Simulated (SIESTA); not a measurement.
SIESTA run on a (001) slab of Be (cut from a parent of space group no. 194; 6 atoms in the cell): self-consistent single point.

Method: GGA PBE, numerical atomic orbitals DZP, PseudoDojo PBE standard norm-conserving potentials (rewritten from UPF to PSML) (SIESTA 5.4.2).

```
Be
1.0
    2.27855     0.00000     0.00000
   -1.13928     1.97328     0.00000
    0.00000     0.00000    22.90520
Be
6
Direct
  0.66667   0.33333   0.30561
  0.33333   0.66667   0.38336
  0.66667   0.33333   0.46112
  0.33333   0.66667   0.53888
  0.66667   0.33333   0.61664
  0.33333   0.66667   0.69439
```

Reference input (self-consistent single point, DFT, GGA PBE, numerical atomic orbitals DZP, PseudoDojo PBE standard norm-conserving potentials (rewritten from UPF to PSML)): XC.functional = GGA; XC.authors = PBE; potentials = PseudoDojo PBE standard; PAO.BasisSize = DZP; PAO.EnergyShift = 0.005 Ry; MeshCutoff = 350 Ry; kgrid.MonkhorstPack = 15 15 1; OccupationFunction = FD; ElectronicTemperature = 100 meV; PAO.Polarization.NonPerturbative = true; MaxSCFIterations = 150; SCF.Mixer.Method = Pulay. This run's input differs from it in these lines:

```diff
@@ -32,4 +32,4 @@
 %block kgrid.MonkhorstPack
-   15   0   0  0.0
-    0  15   0  0.0
+   43   0   0  0.0
+    0  43   0  0.0
     0   0   1  0.0
```

The program printed (abridged):

```
        iscf     Eharris(eV)        E_KS(eV)     FreeEng(eV)     dDmax    Ef(eV) dHmax(eV)
   scf:    1    -2127.763380    -2256.746082    -2256.781755  6.507429-14.228587 42.879125
   scf:    2    -2261.727848    -2272.274588    -2272.312195  2.636628-12.776786 10.105635
   scf:    3    -2274.572767    -2274.398622    -2274.439171  0.301871-12.707285  6.377634
   scf:    4    -2274.938750    -2274.932685    -2274.973432  1.746198-11.423380  2.482840
   scf:    5    -2275.015172    -2275.015731    -2275.054994  0.248691-10.985375  0.941346
   [... 5 lines left out ...]
   scf:   11    -2275.033650    -2275.033635    -2275.073399  0.022540-10.690967  0.057263
   scf:   12    -2275.033727    -2275.033696    -2275.073443  0.010230-10.702327  0.004428
   scf:   13    -2275.033705    -2275.033701    -2275.073443  0.001231-10.703798  0.000061
   scf:   14    -2275.033701    -2275.033701    -2275.073443  0.000004-10.703798  0.000047
SCF Convergence by DM+H criterion
max |DM_out - DM_in|         :     0.0000039196
max |H_out - H_in|      (eV) :     0.0000466168
SCF cycle converged after 14 iterations

Using DM_out to compute the final energy and forces

siesta: E_KS(eV) =            -2275.0337

siesta: E_KS - E_eggbox =     -2275.0337

siesta: Atomic forces (eV/Ang):
     1    0.000041   -0.000023   -0.258664
     2   -0.000078    0.000045    0.148425
     3    0.000073   -0.000041   -0.038468
     4   -0.000073    0.000041    0.038467
     5    0.000078   -0.000045   -0.148424
     6   -0.000041    0.000023    0.258664
   Tot    0.000000   -0.000000   -0.000000
   Max    0.258664
   Res    0.100231    sqrt( Sum f_i^2 / 3N )
   Max    0.258664    constrained

   [... lines left out ...]
siesta: FreeEng =     -2275.073443
   [... lines left out ...]

siesta: Cell volume =        102.986844 Ang**3

siesta: Pressure (static):
siesta:                Solid            Molecule  Units
siesta:          -0.00008062         -0.00013629  Ry/Bohr**3
siesta:          -0.00740213         -0.01251346  eV/Ang**3
siesta:         -11.85951797        -20.04878097  kBar

siesta: Electric dipole (a.u.)  =    0.000000    0.000000    0.000000
siesta: Electric dipole (Debye) =    0.000000    0.000000    0.000001
```

The run converged in 14 iterations. Against the reference run the free energy hardly moves (within 1 meV/atom) and the largest force goes from 0.230 to 0.259 eV/Å.

The starting cell has typed, rounded lattice constants, without a prior relaxation at this level. The slab is cut from that crystal, and its faces are unrelaxed. Its lattice was rescaled by up to half a per cent. Values carry the incompleteness of an atom-centred basis.

Cost on one core of a shared machine: roughly 2 min.
